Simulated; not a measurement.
## TaS2, thickness series

The reference is TaS2 in the CdI2 type structure (space group P-3m1, No. 164; a = 3.329 Å, c = 5.785 Å; layered, stacked along the Cartesian z axis).

Free-standing slabs (3 atom(s) a layer) normal to the stacking axis with 15 Å of vacuum; in-plane cell relaxed.

Levels (PAW): PBE-D3(BJ) (420 eV, no spin-orbit coupling); r2SCAN+rVV10 (500 eV, without spin-orbit coupling).

The base cell above is that of PBE-D3(BJ); each level relaxes its own structures.

| case | thickness between the outermost nuclei, PBE-D3(BJ) | thickness between the outermost nuclei, r2SCAN+rVV10 |
|---|---|---|
| 1 layer | 3.08 Å | … |
| 2 layers | 8.90 Å | … |
| 3 layers | 14.68 Å | 14.97 Å |
| 4 layers | 20.47 Å | 20.92 Å |

**Question.** Complete the table.

**Answer.** 
- 1 layer, thickness between the outermost nuclei, r2SCAN+rVV10: 3.04 Å
- 2 layers, thickness between the outermost nuclei, r2SCAN+rVV10: 9.01 Å

The two levels differ by at most about 0.45 Å. They put the cases in the same order.

Stability against distortions was not tested. All final runs are without spin polarisation. An odd electron count without spin: TaS2.
